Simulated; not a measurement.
Base system: Ge₂Sb₂Te₅ in the Petrov stacking (Te-Sb-Te-Ge-Te next to the van der Waals gap on the Ge side; the Kooi–De Hosson stacking, with Ge and Sb swapped, has the same space group) (space group P-3m1, No. 164; a = 4.2328 Å, c = 17.4415 Å). Axes: x lies along a and z along c of the hexagonal cell.

(Cell as relaxed with PBE-D3(BJ).)

Levels (PAW): PBE-D3(BJ) (420 eV, no spin-orbit coupling); r2SCAN+rVV10 (500 eV, spin-orbit coupling left out).

Each level relaxes its own structure.

```
base                 PBE-D3(BJ)  r2SCAN+rVV10
-------------------  ----------  ------------
volume per atom        30.07 Å³      30.22 Å³
lattice parameter a     4.233 Å       4.213 Å
band gap                   zero          zero
```

It is then changed as follows: uniaxial strain ε_xx = −2.48 %, all other strain components held at zero; the atoms relax in the strained cell.

| quantity | PBE-D3(BJ) | r2SCAN+rVV10 |
|---|---|---|
| largest internal atomic displacement | 0.042 Å | … |
| pressure (mean of the normal stresses, compression positive) | 1.4 GPa | … |
| shortest interatomic distance | 2.800 Å | … |
| band gap | zero | … |

**Question.** Predict the r2SCAN+rVV10 column.

**Answer.** 
- largest internal atomic displacement, r2SCAN+rVV10: 0.051 Å
- pressure (mean of the normal stresses, compression positive), r2SCAN+rVV10: 1.1 GPa
- shortest interatomic distance, r2SCAN+rVV10: 2.777 Å
- band gap, r2SCAN+rVV10: zero

PBE-D3(BJ)'s largest internal atomic displacement lies 0.009 Å below r2SCAN+rVV10's; PBE-D3(BJ)'s pressure lies 0.3 GPa above r2SCAN+rVV10's; PBE-D3(BJ)'s shortest interatomic distance lies 0.023 Å above r2SCAN+rVV10's (0.8 %); the two agree on the band gap. Neither level is exact; r2SCAN+rVV10 is the comparison here, not a measurement.

Spin-orbit coupling, missing from the scalar runs, can matter with Sb and Te. No phonon test of stability was made. The final runs are not spin-polarised. The program warned that a D3 coordination switch lies within reach, so dispersion energies are less smooth here. A zero or small gap here can come from the functional or from the Petrov stacking, and needn't hold for Ge2Sb2Te5 in other stackings.
